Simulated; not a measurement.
How a calculation on ZnGa2O4 (Fd-3m, 14 atoms in the cell) responds to its settings

```yaml
crystal:
  lattice:
    - [0.00000, 4.17624, 4.17624]
    - [4.17624, 0.00000, 4.17624]
    - [4.17624, 4.17624, 0.00000]
  atoms:
    - { symbol: Zn, position: [0.00000, 0.00000, 0.00000] }
    - { symbol: Zn, position: [0.25000, 0.25000, 0.25000] }
    - { symbol: Ga, position: [0.62500, 0.12500, 0.62500] }
    - { symbol: Ga, position: [0.12500, 0.62500, 0.62500] }
    - { symbol: Ga, position: [0.62500, 0.62500, 0.12500] }
    - { symbol: Ga, position: [0.62500, 0.62500, 0.62500] }
    - { symbol: O, position: [0.38700, 0.83900, 0.38700] }
    - { symbol: O, position: [0.41100, 0.86300, 0.86300] }
    - { symbol: O, position: [0.38700, 0.38700, 0.83900] }
    - { symbol: O, position: [0.86300, 0.41100, 0.86300] }
    - { symbol: O, position: [0.38700, 0.38700, 0.38700] }
    - { symbol: O, position: [0.86300, 0.86300, 0.86300] }
    - { symbol: O, position: [0.83900, 0.38700, 0.38700] }
    - { symbol: O, position: [0.86300, 0.86300, 0.41100] }
```

Base run A: the program with PBE, PAW files, self-consistent single point.

Its settings: basis.ecutwfc = 420 eV; kpoints.mp_grid.grid = 6 6 6; hamiltonian.xc = pbe; hamiltonian.pseudopotentials = {kind: paw} (the program's default PAW files); scf.occupations.method = gaussian; scf.occupations.width = 0.01 eV.

The starting cell has typed, rounded lattice constants, without a prior relaxation at this level. Its lattice was rescaled by a random factor within 2.5 % of one. In the base run, with a pressure of about 7 GPa the cell is away from its equilibrium volume at this level. The program's pressure includes its estimate of the finite-basis (Pulay) stress.

ΔF is the free energy per atom less that of run A. 

The first pressure column holds the program's estimate of the finite-basis (Pulay) stress, which hides part of the cutoff error; the other is without it.

In some runs the Pulay estimate is large (up to 110 GPa), a sign of a cutoff far from converged.

Run A gave: pressure (GPa) 6.82; largest force (eV/Å) 0.330; gap on the mesh (eV) 2.593; pressure at a fixed set of plane waves (GPa) 6.34.

Runs:
- B: lattice scaled by 0.97
- C: lattice scaled by 0.97; basis.ecutwfc: 420 eV → 250 eV
- D: lattice scaled by 0.985
- E: lattice scaled by 0.985; basis.ecutwfc: 420 eV → 250 eV
- F: lattice scaled by 1.015
- G: lattice scaled by 1.015; basis.ecutwfc: 420 eV → 250 eV
- H: lattice scaled by 1.03
- I: lattice scaled by 1.03; basis.ecutwfc: 420 eV → 250 eV
- J: basis.ecutwfc: 420 eV → 250 eV

**Question.** What does run C change against A?

**Answer.** The free energy rises by 1.25 eV/atom, the pressure goes from 6.82 to 31.35 GPa, the largest force goes from 0.330 to 1.109 eV/Å and the gap on the mesh goes from 2.593 to 3.216 eV.

**Question.** What does run B change against A?

**Answer.** The free energy goes up by 98.4 meV/atom, the pressure goes from 6.82 to 29.66 GPa, the largest force goes from 0.330 to 0.897 eV/Å and the gap on the mesh goes from 2.593 to 3.267 eV.

```
run  ΔF (meV/atom)  pressure (GPa)  largest force (eV/Å)  gap on the mesh (eV)  pressure at a fixed set of plane waves (GPa)
---  -------------  --------------  --------------------  --------------------  --------------------------------------------
A             0.00            6.82                 0.330                 2.593                                          6.34
B             98.4           29.66                 0.897                 3.267                                         29.13
C           1249.6           31.35                 1.109                 3.216                                        -78.51
D             33.8           17.09                 0.593                 2.923                                         16.59
E           1200.1           16.63                 0.673                 2.846                                        -87.57
F             -7.4           -1.51                 0.102                 2.278                                         -1.98
G           1151.2           -4.28                 0.027                 2.185                                        -96.61
H              8.0           -8.24                 0.093                 1.977                                         -8.68
I           1177.6          -11.33                 0.227                 1.874                                        -99.81
J           1158.8            4.70                 0.338                 2.524                                        -92.72
```

Keys are those of the program.
